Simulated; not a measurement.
Start of a relaxation of Au-slab on GaN(0001), H below, bare-slab (a run towards one local minimum of the spacing) (the planes next to the gap being Ga below and Au above; layers strained to one cell):

```yaml
crystal:
  lattice:
    - [5.54332, 0.00000, 0.00000]
    - [-2.77166, 4.80066, 0.00000]
    - [0.00000, 0.00000, 34.33300]
  atoms:
    - { symbol: N, position: [0.33333, 0.33333, 0.29272] }
    - { symbol: N, position: [0.66667, 0.00000, 0.29272] }
    - { symbol: N, position: [0.00000, 0.66667, 0.29272] }
    - { symbol: Ga, position: [0.33333, 0.00000, 0.31225] }
    - { symbol: Ga, position: [0.66667, 0.66667, 0.31225] }
    - { symbol: Ga, position: [0.00000, 0.33333, 0.31225] }
    - { symbol: N, position: [0.33333, 0.00000, 0.36934] }
    - { symbol: N, position: [0.66667, 0.66667, 0.36934] }
    - { symbol: N, position: [0.00000, 0.33333, 0.36934] }
    - { symbol: Ga, position: [0.33333, 0.33333, 0.38886] }
    - { symbol: Ga, position: [0.66667, 0.00000, 0.38886] }
    - { symbol: Ga, position: [0.00000, 0.66667, 0.38886] }
    - { symbol: N, position: [0.33333, 0.33333, 0.44595] }
    - { symbol: N, position: [0.66667, 0.00000, 0.44595] }
    - { symbol: N, position: [0.00000, 0.66667, 0.44595] }
    - { symbol: Ga, position: [0.33333, 0.00000, 0.46548] }
    - { symbol: Ga, position: [0.66667, 0.66667, 0.46548] }
    - { symbol: Ga, position: [0.00000, 0.33333, 0.46548] }
    - { symbol: H, position: [0.33333, 0.33333, 0.26214] }
    - { symbol: H, position: [0.66667, 0.00000, 0.26214] }
    - { symbol: H, position: [0.00000, 0.66667, 0.26214] }
    - { symbol: Au, position: [0.33333, 0.16667, 0.53102] }
    - { symbol: Au, position: [0.33333, 0.66667, 0.53102] }
    - { symbol: Au, position: [0.83333, 0.16667, 0.53102] }
    - { symbol: Au, position: [0.83333, 0.66667, 0.53102] }
    - { symbol: Au, position: [0.16667, 0.83333, 0.59996] }
    - { symbol: Au, position: [0.16667, 0.33333, 0.59996] }
    - { symbol: Au, position: [0.66667, 0.83333, 0.59996] }
    - { symbol: Au, position: [0.66667, 0.33333, 0.59996] }
    - { symbol: Au, position: [0.00000, 0.00000, 0.66891] }
    - { symbol: Au, position: [0.00000, 0.50000, 0.66891] }
    - { symbol: Au, position: [0.50000, 0.00000, 0.66891] }
    - { symbol: Au, position: [0.50000, 0.50000, 0.66891] }
    - { symbol: Au, position: [0.33333, 0.16667, 0.73786] }
    - { symbol: Au, position: [0.33333, 0.66667, 0.73786] }
    - { symbol: Au, position: [0.83333, 0.16667, 0.73786] }
    - { symbol: Au, position: [0.83333, 0.66667, 0.73786] }
```

Level of theory: PBE+D3(BJ) (plane waves to 420 eV, PAW). Scalar-relativistic, without spin–orbit coupling. Its k-point mesh 7×7×1, Fermi–Dirac width 0.05 eV. A dipole correction is on.

Held fixed: the whole cell; x and y of atoms 30, 31, 32, 33, 34, 35, 36, 37 are held; free forces relaxed under 0.02 eV/Å.

Problem. What does it relax into, and how much energy is released?

Solution. The energy falls by 1.431 eV, and the end has space group P3, which the start had and the run cannot lower; the largest move of an atom within the cell is 0.583 Å (Au35).

```yaml
crystal:
  lattice:
    - [5.54332, 0.00000, 0.00000]
    - [-2.77166, 4.80066, 0.00000]
    - [0.00000, 0.00000, 34.33300]
  atoms:
    - { symbol: N, position: [0.33334, 0.33329, 0.28699] }
    - { symbol: N, position: [0.66671, 0.00004, 0.28699] }
    - { symbol: N, position: [0.99996, 0.66666, 0.28699] }
    - { symbol: Ga, position: [0.33333, 0.99993, 0.30670] }
    - { symbol: Ga, position: [0.66660, 0.66667, 0.30670] }
    - { symbol: Ga, position: [0.00007, 0.33340, 0.30670] }
    - { symbol: N, position: [0.33332, 0.99979, 0.36218] }
    - { symbol: N, position: [0.66647, 0.66668, 0.36218] }
    - { symbol: N, position: [0.00021, 0.33353, 0.36218] }
    - { symbol: Ga, position: [0.33336, 0.33295, 0.38333] }
    - { symbol: Ga, position: [0.66705, 0.00040, 0.38333] }
    - { symbol: Ga, position: [0.99960, 0.66664, 0.38333] }
    - { symbol: N, position: [0.33335, 0.33162, 0.43891] }
    - { symbol: N, position: [0.66838, 0.00173, 0.43891] }
    - { symbol: N, position: [0.99827, 0.66665, 0.43891] }
    - { symbol: Ga, position: [0.33331, 0.99652, 0.46098] }
    - { symbol: Ga, position: [0.66321, 0.66669, 0.46098] }
    - { symbol: Ga, position: [0.00348, 0.33679, 0.46098] }
    - { symbol: H, position: [0.33334, 0.33325, 0.25706] }
    - { symbol: H, position: [0.66675, 0.00010, 0.25706] }
    - { symbol: H, position: [0.99990, 0.66666, 0.25706] }
    - { symbol: Au, position: [0.33329, 0.16511, 0.53103] }
    - { symbol: Au, position: [0.33333, 0.66667, 0.52375] }
    - { symbol: Au, position: [0.83489, 0.16818, 0.53103] }
    - { symbol: Au, position: [0.83182, 0.66671, 0.53103] }
    - { symbol: Au, position: [0.16527, 0.83134, 0.60474] }
    - { symbol: Au, position: [0.16866, 0.33393, 0.60474] }
    - { symbol: Au, position: [0.66607, 0.83473, 0.60474] }
    - { symbol: Au, position: [0.66667, 0.33333, 0.60568] }
    - { symbol: Au, position: [0.00000, 0.00000, 0.67918] }
    - { symbol: Au, position: [0.00000, 0.50000, 0.67922] }
    - { symbol: Au, position: [0.50000, 0.00000, 0.67922] }
    - { symbol: Au, position: [0.50000, 0.50000, 0.67922] }
    - { symbol: Au, position: [0.33333, 0.16667, 0.75479] }
    - { symbol: Au, position: [0.33333, 0.66667, 0.75482] }
    - { symbol: Au, position: [0.83333, 0.16667, 0.75479] }
    - { symbol: Au, position: [0.83333, 0.66667, 0.75479] }
```
